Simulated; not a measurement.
For TeO₂ (Pbca, No. 61), PBE (PAW) gives:

| Property | Result |
|---|---|
| volume per atom | 16.76 Å³/atom |
| bulk modulus B0 | 16.1 GPa |
| cohesive energy | 3.87 eV/atom |
| band gap | 2.31 eV |

Task: What does r²SCAN (plane waves, PAW) give for the same quantities?

Result: 
- equilibrium volume per atom: 15.93 Å³/atom (decreases by 5.0 %)
- bulk modulus: 25.1 GPa (grows by 56 %)
- cohesive energy: 3.71 eV/atom (decreases by 0.16 eV/atom)
- band gap: 2.70 eV (rises by 0.39 eV)

For comparison: equilibrium volume per atom 15.36 Å³/atom (measured, temperature not stated, no zero-point or thermal correction, from a published cell, temperature and pressure not stated; literature value).

Changes are worked out from the printed values.

Unless a cell is named, each level is at its own relaxed cell (PBE 16.76, r²SCAN 15.93 Å³/atom).

Levels without +SOC leave out spin–orbit coupling, which shifts energies and cells of such heavy elements.

Levels without +SOC have no spin–orbit coupling; where heavier elements are present it shifts gaps, mostly down, and can invert bands. Density-functional gaps are differences of (generalised) Kohn–Sham levels.

The program's density-functional and Hartree–Fock values are scalar-relativistic unless marked +SOC, with PAW data made under PBE.
